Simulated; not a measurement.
**Effect of isotropic strain −5.43 % on GaSb**

Base system: GaSb in the zinc blende structure (space group F-43m, No. 216; a = 6.132 Å).

Now apply this change: an isotropic linear strain of −5.43 %, atoms relaxed at fixed cell.

All numbers come from DFT with r2SCAN, PAW potentials and a 500 eV plane-wave cutoff, no spin-orbit coupling. Γ-centred 13×13×13 mesh, Fermi–Dirac width 0.05 eV.

The volume per atom falls by 4.45 Å³, from 28.83 Å³ to 24.38 Å³ and the space group remains F-43m (No. 216). The shortest interatomic distance falls by 0.144 Å, from 2.655 Å to 2.511 Å and the energy grows by 157 meV/atom. The pressure rises by 13.19 GPa, from 0.01 GPa to 13.20 GPa and the band gap grows by 0.415 eV (0.41 eV → 0.83 eV). The gap character changes from direct at Γ to indirect, Γ → Γ–X (79 % along) and the width of the top valence band increases by 0.86 eV to 4.07 eV. The electron mass becomes 0.99 mₑ along k, 0.18 mₑ across (off the special points) (base: 0.023 mₑ (at Γ)) and the hole mass (degenerate bands, along [100]) changes from 0.023, 0.26, 0.26 mₑ (at Γ) to 0.076, 0.20, 0.20 mₑ (at Γ). The valley order (the lowest conduction-band minima on the path, energy above the VBM, named in the base's zone) changes from Γ 0.41 eV; L along ⟨111⟩ 0.68 eV; a point along ⟨100⟩, about 0.9 Å⁻¹ from Γ 1.10 eV to a point along ⟨100⟩, about 0.8 Å⁻¹ from Γ 0.83 eV; L along ⟨111⟩ 1.10 eV; Γ 1.75 eV.

Final structure:

```xyz
2
Lattice="0.0000 2.8997 2.8997 2.8997 0.0000 2.8997 2.8997 2.8997 0.0000" Properties=species:S:1:pos:R:3 pbc="T T T"
Sb     4.3496     4.3496     4.3496
Ga     0.0000     0.0000     0.0000
```

Cost of the whole job for the changed cell (relaxation, final SCF and bands): roughly 90 core-seconds.

Spin-orbit coupling, missing from the scalar runs, can matter with Sb. Masses are band curvatures over ±0.01 Å⁻¹ around the edge. Along k means along the line from Γ to the band edge. Stability against distortions was not tested.
